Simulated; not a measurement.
System: A15 Cr3Si. Method: r²SCAN+rVV10 (PAW).

Numerical settings: plane-wave cutoff 560 eV, 12×12×12 k mesh, Fermi–Dirac smearing 0.05 eV, no spin polarisation, scalar-relativistic PAW data made under PBE.

Computed points:

| V (Å³/atom) | E − E_lowest (meV/atom) | P (GPa) |
|---|---|---|
| 10.504 | 37.95 | 19.15 |
| 10.727 | 16.25 | 12.09 |
| 10.951 | 3.91 | 5.72 |
| 11.174 | 0.00 | -0.02 |
| 11.398 | 3.70 | -5.19 |
| 11.621 | 14.24 | -9.85 |
| 11.845 | 30.96 | -14.05 |

Task: Estimate the bulk modulus from the pressures at 10.951 and 11.398 Å³/atom, and compare it with a fit to all energies.

Result: B = −V dP/dV. Between V = 10.951 and 11.398 Å³/atom, dP/dV = (-5.19 − (5.72))/(11.398 − 10.951) = -24.4 GPa per Å³/atom; at the midpoint 11.175 Å³/atom this gives B ≈ 273 GPa. The third-order Birch–Murnaghan fit gives V0 = 11.174 Å³/atom, B0 = 272 GPa, B′ = 4.2, which lies within 1 % of that estimate.

Static lattice: no zero-point or thermal effects.

The program is a quantum-chemistry and plane-wave code.
